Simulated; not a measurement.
Defect migration in P3N5 (C2/c): interstitial Li, charge state +1. These are PBE, PAW (plane waves to 420 eV) values and carry that method's errors.

Settings: 128 host sites, the relaxed PBE lattice, the Γ point alone, smearing 0.01 eV, spin-restricted, no image-charge correction. No zero-point or tunnelling terms. The charge state is imposed; whether it is stable for some Fermi level was not computed. Sites that were not tried may lie lower. The start lies 0.063 eV above the lowest site run (PBE).

The step: one Li atom jumps by itself; the atom moves 2.00 Å along (-0.01, 0.18, -0.19) of the unit cell; the moving atom starts with neighbours N at 2.04, N at 2.13, N at 2.31, N at 2.42, N at 2.49 Å and ends with N at 2.04, N at 2.13, N at 2.31, N at 2.42, N at 2.49 Å. On the band's own sampling the forward barrier is 0.21 eV. Harmonic modes of the moving Li atom alone, all others held, come from finite differences of 0.015 Å. The saddle point's order was not checked, and it lies on a symmetry element of the cell, where a band can be held.

Task: Which three frequencies does the atom have at the start and at the saddle point?

Result: start 6.2, 9.0, 12.7 THz; saddle point 3.9i, 8.5 and 10.4 THz.

Task: What attempt frequency and zero-point change of the barrier follow from these modes alone, and what classical rate at 300 K?

Result: ν = (6.2 × 9.0 × 12.7) / (8.5 × 10.4) ≈ 7.9 THz. The zero-point energy changes the barrier by h/2 × (18.9 − 27.9) THz = -0.018 eV. The classical rate is ν exp(−0.21/0.0259) ≈ 2e9 s⁻¹. One atom's modes give a rough prefactor, not that of the whole cell.
